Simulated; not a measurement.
## CeO2, thickness series

The reference is CeO₂ in the fluorite structure (space group Fm-3m, No. 225).

```xyz
3
Lattice="0.0000 2.7322 2.7322 2.7322 0.0000 2.7322 2.7322 2.7322 0.0000" Properties=species:S:1:pos:R:3 pbc="T T T"
Ce     0.0000     0.0000     0.0000
O      1.3661     1.3661     1.3661
O      4.0984     4.0984     4.0984
```

Cartesian axes are those of the cell as printed.

Free-standing slabs (3 atom(s) a layer) normal to [111] with 15 Å of vacuum; in-plane cell held at bulk.

Calculations: PBE (PAW; 420 eV plane waves; without spin-orbit coupling), earlier PAW set.

Notes on the quantities. excess energy per area of both faces: slab less bulk energy over the cell's area: twice a surface energy.

```json
[
 {"change": "base", "band gap": "1.87 eV", "excess energy per area of both faces": "–", "shortest interatomic distance": "2.366 Å", "smallest direct gap": "1.95 eV"},
 {"change": "1 layer", "band gap": "1.76 eV", "excess energy per area of both faces": "–", "shortest interatomic distance": "2.367 Å", "smallest direct gap": "1.83 eV"},
 {"change": "2 layers", "band gap": "1.78 eV", "excess energy per area of both faces": "1.33 J/m²", "shortest interatomic distance": "2.300 Å", "smallest direct gap": "1.84 eV"},
 {"change": "3 layers", "band gap": "1.82 eV", "excess energy per area of both faces": "1.34 J/m²", "shortest interatomic distance": "2.329 Å", "smallest direct gap": "1.88 eV"},
 {"change": "4 layers", "band gap": "1.82 eV", "excess energy per area of both faces": "1.34 J/m²", "shortest interatomic distance": "2.328 Å", "smallest direct gap": "1.88 eV"},
 {"change": "5 layers", "band gap": "1.83 eV", "excess energy per area of both faces": "1.34 J/m²", "shortest interatomic distance": "2.328 Å", "smallest direct gap": "1.88 eV"},
 {"change": "6 layers", "band gap": "1.83 eV", "excess energy per area of both faces": "1.34 J/m²", "shortest interatomic distance": "2.328 Å", "smallest direct gap": "1.88 eV"}
]
```

The excess energy carries the mismatch between the slab's and the bulk's meshes. Stability against distortions was not tested. Seeded moments were not kept for the base. The final runs are not spin-polarised.
